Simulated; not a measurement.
Defect migration in NbAs (I4_1md): As vacancy, neutral cell. The step: a nearby As atom hops onto the vacant site; the atom moves 3.32 Å along (0.00, 0.49, -0.24) of the unit cell; the moving atom starts with neighbours As at 3.39; 2 Nb at 2.61, 2 Nb at 2.64, 2 Nb at 2.65 Å and ends with As at 3.39; 2 Nb at 2.61, 3 Nb at 2.64, Nb at 2.68 Å. A PBE band (plane-wave PAW, a 2×2×2 k-point mesh shifted by half a step, 48 host sites, 32 SCF runs with any check of the saddle's order, static, no finite-size correction) gives a forward barrier of 2.02 eV. The saddle point's order was not checked, and it lies on a symmetry element of the cell, where a band can be held. Forms of the defect that were not tried may lie lower.

Single points at the band's start and saddle point can refine it. Rough cost of one point, in units of the band's mean SCF on the same machine:

```
Level                                                          Cost of one point
-------------------------------------------------------------  -----------------
PBE, a 3×4×3 k-point mesh shifted by half a step                         about 6
r2SCAN at 500 eV, a 2×2×2 k-point mesh shifted by half a step            about 3
```

Question: Which of these move the barrier by more than 0.1 eV, and how far does each move it?

Answer: PBE, a 3×4×3 k-point mesh shifted by half a step: -0.06 eV; r2SCAN at 500 eV, a 2×2×2 k-point mesh shifted by half a step: +0.16 eV. Each functional is compared with PBE at the same k-points.

The program is a first-principles code.
